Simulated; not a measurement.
Worked sum: energy of one form of HC over another

We look at the energy of one form of HC over another. The value is E(A) − E(B), in meV per atom.

A: HC (Pccn), a molecular crystal of cyclobutadiene, C₄H₄, 32 atoms in the cell; this is a structure built by hand that this text hasn't matched to a measured one. Conventional cell: a = 6.760 Å, b = 7.306 Å, c = 6.258 Å, α = β = γ = 90.00°.

B: HC (P2₁/c), another packing of the same molecule, 32 atoms in the cell that was run, which is twice the conventional cell given here; this is a structure built by hand that this text hasn't matched to a measured one. Conventional cell: a = 5.478 Å, b = 5.119 Å, c = 6.281 Å, α = 90.00°, β = 121.69°, γ = 90.00°.

Setting: static, neutral cells (PAW) whose structures rest at the PBE+D3(BJ) level. The program runs with its default PAW set. Other levels take these structures, unless marked own geometry. The lattices are those relaxed with PBE+D3(BJ), so at other levels the solids can be strained, which adds to the spread. Larger cells are relaxed from a start prepared with the learned potential CHGNet, on a coarser mesh till forces fall under 0.03 eV/Å, which some starts already meet.

Total energies of the cells in eV, at zero smearing width. They compare only within one column; the weights balance every element.

```csv
cell,atoms,weight,r2SCAN+D4,r2SCAN+D4 (own geometry)
A: HC (Pccn),32,+1,-4266.51513,-4266.56616
B: HC (P2₁/c),32,−1,-4266.66907,-4266.71402
```

r2SCAN+D4: (-4266.51513) − (-4266.66907) = 0.154 eV; dividing by 32 atoms gives 5 meV/atom.

r2SCAN+D4 (own geometry): (-4266.56616) − (-4266.71402) = 0.148 eV; dividing by 32 atoms gives 5 meV/atom.

What follows from the r2SCAN+D4 value: The P2₁/c packing lies lower in static energy, by 4.8 meV per atom. Cyclobutadiene dimerises far below room temperature, so this compares two hypothetical packings and says nothing of a change between them on heating.
